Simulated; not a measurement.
Step 1 of the relaxation of Zn interstitial in monoclinic ZrO2, charge +2: positions (Å) and forces (eV/Å). These are PBE, PAW (plane waves to 420 eV) values and carry that method's errors. 2×2×2 shifted k-points, no spin polarisation. The relaxation began from host sites, with small random moves. Other starts of this defect can end lower.

```
97
Lattice="10.3787 0.0000 -0.0063 0.0000 10.4835 0.0000 -1.8006 0.0000 10.6059" Properties=species:S:1:pos:R:3:forces:R:3 pbc="T T T"
Zr     1.2937     0.2369     1.0835    0.4477   -4.1712    0.4608
Zr     0.8383     2.3554     3.7761   -0.6023    0.3178    2.7585
Zr     3.5097     2.9042     1.5119    3.9638   -1.0381    2.1524
Zr     3.0430     5.0202     4.1861    0.8520    0.5873    1.1509
O     -0.4220     0.9160     4.5115    0.3515    0.3547   -0.5547
O      0.0761     1.7097     1.8307   -0.4094    0.3348   -0.4435
O      1.4707     3.8972     5.1742   -0.1280   -0.3618   -0.4517
O      1.8848     4.0136     2.5455   -0.4506   -1.2737   -1.0816
O      2.3853     1.3139     2.7349   -0.2778   -0.0556   -0.1082
O      2.8378     1.4047     0.1250   -0.5220    0.2436   -0.0783
O      4.2637     3.5233     3.4442   -0.6170    0.2099   -0.4399
O      4.7213     4.3355     0.7986   -0.5477   -0.1768   -0.2218
Zr     0.3491     0.2344     6.4151   -0.1439   -0.6457   -0.0099
Zr    -0.1141     2.3372     9.0924    0.9506   -0.2046   -6.0705
Zr     2.5928     2.8582     6.8401    0.4331    0.0979   -0.0110
Zr     2.1409     5.0170     9.4849    1.2954    1.0839   -1.0154
O     -1.3155     0.8654     9.7737    0.6788    1.0300    0.7436
O     -0.8741     1.7056     7.1529    0.0317    0.2316    0.6869
O      0.5412     3.9442    10.5034   -0.5668   -0.8139    0.0191
O      1.0095     3.9654     7.8315   -0.1175   -0.1584    0.4982
O      1.4761     1.2719     8.0743   -0.2860    0.1466    0.5450
O      1.9302     1.3477     5.4392   -0.0171    0.0336   -0.4320
O      3.3662     3.5304     8.7375   -0.2689    0.2287    0.3360
O      3.8243     4.3361     6.0963   -0.2533   -0.0807   -0.1295
Zr     1.2513     5.4196     1.1419    0.9572    7.8917    0.4263
Zr     0.7995     7.6318     3.7600   -0.3158    0.2048    0.3295
Zr     3.4939     8.0948     1.5433    0.3586   -0.2154    0.0250
Zr     3.0547    10.2496     4.1853    0.4424   -0.3596    0.5633
O     -0.4306     6.1607     4.5107   -0.0224   -0.2159   -0.1211
O      0.0213     6.9587     1.8505    0.4384   -0.8968   -0.3799
O      1.4549     9.1325     5.1707    0.1380    0.1129   -0.0602
O      1.9094     9.2008     2.5164   -0.0795    0.6550   -0.2948
O      2.3838     6.5161     2.7853   -0.0864   -0.3100   -0.3135
O      2.8304     6.5803     0.1244   -0.1970   -0.3847    0.2769
O      4.2624     8.7694     3.4368   -0.0924    0.0759   -0.0204
O      4.7143     9.5801     0.7874   -0.1363    0.0855    0.1091
Zr     0.3388     5.4771     6.4096   -0.2533    0.1197    0.1916
Zr    -0.1018     7.6380     9.0706   -0.2614   -0.0671   -0.5230
Zr     2.5936     8.0839     6.8398    0.2386    0.1957   -0.1097
Zr     2.1475    10.2556     9.4987    0.9245   -0.8453   -0.7430
O     -1.2904     6.1195     9.7783   -0.2301   -0.3551    0.6710
O     -0.8846     6.9547     7.1534    0.2503   -0.0548    0.1027
O      0.5536     9.1384    10.4780   -0.0113    0.5562    0.2125
O      1.0185     9.2132     7.8271   -0.0537    0.0424    0.1332
O      1.4755     6.5084     8.0797    0.0669   -0.0408    0.1771
O      1.9259     6.5788     5.4296    0.0434   -0.0267   -0.0898
O      3.3716     8.7677     8.7514   -0.3626    0.2916    0.1358
O      3.8258     9.5736     6.0934   -0.2489   -0.0658   -0.1557
Zr     6.4305     0.2266     1.1183   -0.0853   -0.1599   -0.0356
Zr     5.9849     2.3985     3.7572    0.0353   -0.1906    0.3144
Zr     8.7217     2.8331     1.4868   -4.9041   -0.0355    1.8370
Zr     8.2426     5.0157     4.1894   -0.1717    0.0358    0.2370
O      4.7536     0.9058     4.5036    0.0551    0.1699   -0.1603
O      5.2028     1.7127     1.8513   -0.4185    0.2769   -0.2530
O      6.6441     3.9010     5.1687    0.1074   -0.0406   -0.1332
O      7.1003     3.9745     2.5212    0.4363   -0.2874   -0.5831
O      7.5608     1.2772     2.7696    0.3412    0.1591   -0.3459
O      8.0601     1.3848     0.1375    0.0686   -0.4684   -0.0053
O      9.4440     3.4790     3.4142    0.6346   -0.1244   -0.4680
O      9.9546     4.3192     0.7548   -0.4041   -0.4836    0.5760
Zr     5.5382     0.2339     6.4158   -0.2035   -0.2536   -0.0431
Zr     5.0792     2.3930     9.0555   -0.1068   -0.1495   -0.5848
Zr     7.7796     2.8495     6.8292   -0.2473    0.2334   -0.1650
Zr     7.3182     5.0633     9.5127   -0.7517    0.6782   -2.4449
O      3.8526     0.9071     9.8065    0.2259    0.1174    0.2155
O      4.3057     1.7042     7.1603   -0.0456    0.1033    0.0187
O      5.7474     3.8690    10.4178    0.6506    0.6272    1.1543
O      6.1958     3.9627     7.8140    0.0874    0.1024    0.0821
O      6.6703     1.2699     8.0854    0.1004    0.0857    0.1207
O      7.1147     1.3499     5.4201    0.0462    0.0417    0.0008
O      8.5361     3.5878     8.7367    1.0127   -0.9965    0.9638
O      9.0030     4.3258     6.0983    0.0777   -0.0009   -0.2083
Zr     6.4354     5.4715     1.1177    0.0200    0.5843    0.1668
Zr     5.9862     7.6343     3.7686    0.0399    0.0051    0.0186
Zr     8.6807     8.0989     1.5327   -0.0086    0.0767    0.3166
Zr     8.2355    10.2561     4.1924   -0.1598   -0.4142    0.1182
O      4.7578     6.1600     4.5009   -0.1644   -0.1464   -0.0185
O      5.2108     6.9570     1.8458    0.1011   -0.1824   -0.0636
O      6.6522     9.1288     5.1695    0.0210    0.1633   -0.0785
O      7.1090     9.2048     2.5206   -0.0911    0.1458   -0.0852
O      7.5741     6.5132     2.7747   -0.0329   -0.0317   -0.0958
O      8.0232     6.5925     0.1224    0.1063   -0.4439    0.1731
O      9.4654     8.7737     3.4413   -0.0627    0.0884   -0.0635
O      9.9132     9.5692     0.7937    0.5927    0.8123   -0.0029
Zr     5.5265     5.4791     6.4122    0.0645   -0.0641    0.0585
Zr     5.0739     7.6360     9.0692    0.0478    0.2156   -0.4122
Zr     7.7842     8.0878     6.8276   -0.0189    0.1426    0.0385
Zr     7.3348    10.2628     9.4884   -1.0034   -1.3459   -0.5885
O      3.8672     6.1478     9.8119   -0.3767   -0.3907   -0.0124
O      4.3064     6.9574     7.1617    0.0345   -0.0646    0.0077
O      5.7503     9.1288    10.4718    0.1286    0.3891    0.1427
O      6.1931     9.2052     7.8211    0.0891    0.1156    0.1196
O      6.6658     6.5250     8.0834    0.0457   -0.2090    0.1773
O      7.1214     6.5947     5.4278   -0.0465   -0.2255   -0.1400
O      8.5502     8.7704     8.7371    0.0766    0.2121    0.3305
O      9.0006     9.5798     6.0923    0.1585    0.1756   -0.0415
Zn     0.9471     2.9981     0.7548   -1.4058   -1.3609    0.9990
```

The cell's energy here lies 3.56 eV above the relaxed end, reached after 9 steps.
